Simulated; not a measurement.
**Eu: pressure series**

Base system: Eu in the bcc (W type) structure (space group Im-3m, No. 229; a = 4.2360 Å; ferromagnetic).

Cell and atoms are relaxed at each pressure.

Method: PBEsol (plane waves to 420 eV, PAW, no spin-orbit coupling).

```csv
pressure (GPa),volume per atom (Å³/atom)
-1,40.795
0,38.006
0.3,?
0.7,36.476
1.5,35.027
3,32.855
5,30.629
7.5,28.489
10,26.688
```

Task: Fit the third-order Birch–Murnaghan form P(V) = (3B₀/2)[(V₀/V)^(7/3) − (V₀/V)^(5/3)]·[1 + (3/4)(B₀′ − 4)((V₀/V)^(2/3) − 1)] (squares taken in P) to the rows shown and predict the withheld row.

Result: Least squares on the printed values gives V₀ = 38.007 Å³/atom, B₀ = 16.4 GPa, B₀′ = 3.2; this predicts 37.339 Å³/atom, and the run gives 37.322 Å³/atom, 0.017 lower.

Measured bulk modulus of Eu: 10.9 GPa (room temperature; as listed in arXiv:1012.3782); the computed value is for a static lattice, so the two differ by thermal effects too. A miss this large can also come from another phase or magnetic state, or from a fault of the measured value.

The magnetic state is the one reached from the starting moments; the real material's order can differ, and small cells can't hold many antiferromagnetic ones. The state of the 4f shell was not checked for lower solutions. Load acts through the strain it causes; cell and atoms are relaxed under it. Stability against distortions was not tested. Competing high-pressure phases were not computed.

The program is a quantum-chemistry and plane-wave code.
